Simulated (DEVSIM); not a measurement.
System: Ru/Ta2O5/SiO2/p-Si capacitor, at 250 K.

```csv
layer (left to right),material,thickness (nm),Na (cm⁻³)
1,Ta2O5,27.0,-
2,SiO2,1.10,-
3,Si,2600,4.7e16
```

Metal gate on the left, work function 4.7 eV. Fixed charge at the semiconductor interface 4.3e10 cm⁻² (in units of +e); no interface traps.

The device is made up for the run: typed textbook-type constants, with dimensions and the other settings drawn at random. Values at 300 K; Nc and Nv go as T^1.5, mobilities as T to minus their exponent, the gap by Varshni's rule with the affinity fixed.

```tsv
parameter	Ta2O5	SiO2	Si
gap (eV)	4.4	9	1.124
affinity (eV)	3.3	0.9	4.05
permittivity	24	3.9	11.7
Nc (cm⁻³)	-	-	2.86e19
Nv (cm⁻³)	-	-	3.1e19
Varshni α (eV/K)	-	-	0.000473
Varshni β (K)	-	-	636
```

Simulated with DEVSIM: 1D Poisson equation in equilibrium, Boltzmann statistics, complete ionisation; no quantum confinement or tunnelling. Metal contacts follow the ideal Schottky-Mott rule: no Fermi-level pinning, no interface dipoles.

The substrate doping was swept, all else fixed.

| substrate doping (cm^-3) | minimum of the low-frequency capacitance (μF/cm²) | flat-band voltage (V) | threshold voltage (band bending 2φF) (V) |
|---|---|---|---|
| 2.4e15 | 0.0176 | -0.30 | 0.48 |
| 4.7e15 | 0.0239 | -0.31 | 0.51 |
| 9.4e15 | [?] | -0.33 | [?] |
| 2.4e16 | 0.0492 | -0.35 | 0.62 |
| 4.7e16 | 0.0654 | -0.36 | 0.69 |
| 9.4e16 | 0.0876 | -0.38 | 0.79 |

**Question.** Fill in the missing entries.

**Answer.** 
- 9.4e15, minimum of the low-frequency capacitance (μF/cm²): 0.0332
- 9.4e15, threshold voltage (band bending 2φF) (V): 0.55
